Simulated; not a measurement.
Consider a (0001) superlattice of 6 layers of GaP and 6 of GaAs (both in the wurtzite type), in-plane lattice that of GaP; the cell holds Ga12P6As6 (GaP and GaAs held in this type, which need not be the stable form). Offsets are the edge of GaAs less that of GaP.

Values marked by level come from PBE (plane waves to 420 eV, PAW); r2SCAN (plane waves to 500 eV, PAW); HSE06 (plane waves to 420 eV, PAW); HSE06 with spin-orbit coupling (plane waves to 420 eV, PAW). Geometries and values that name no level are of the first. Values not marked SOC have no spin–orbit coupling; PBE gaps are too small against experiment. Its k-point mesh 9×9×1, Fermi–Dirac width 0.01 eV. HSE06 ran on meshes of its own (6×6×1, 6×6×3); its edges and gaps are taken over the mesh and over extra points off it, mostly where PBE has its edges.

Q: Predict its period, gap and band alignment.

A: 
- period = 39.52 Å
- in-plane lattice vector = 3.882 Å
- strain of bulk GaAs held on this lattice, in plane and along the normal = -4.15 %, then +1.58 %
- PBE gap of the superlattice over the mesh and listed points off it = 0.62 eV
- slope of the mean potential energy in GaP = -0.4 MV/cm × e
- slope of the mean potential energy in GaAs = +0.3 MV/cm × e
- HSE06 gap of the superlattice over the mesh and listed points off it = 1.45 eV
- r2SCAN gap of the superlattice over the mesh and listed points off it = 1.07 eV
- HSE06+SOC gap of the superlattice over the mesh and listed points off it = 1.33 eV
- valence offset, GaAs less GaP (PBE) = +0.66 eV
- valence offset, GaAs less GaP (HSE06 edges on the PBE line-up) = +0.69 eV
- conduction offset, GaAs less GaP (HSE06 edges on the PBE line-up) = -0.25 eV
- alignment (HSE06 edges on the PBE line-up) = type I (straddling)
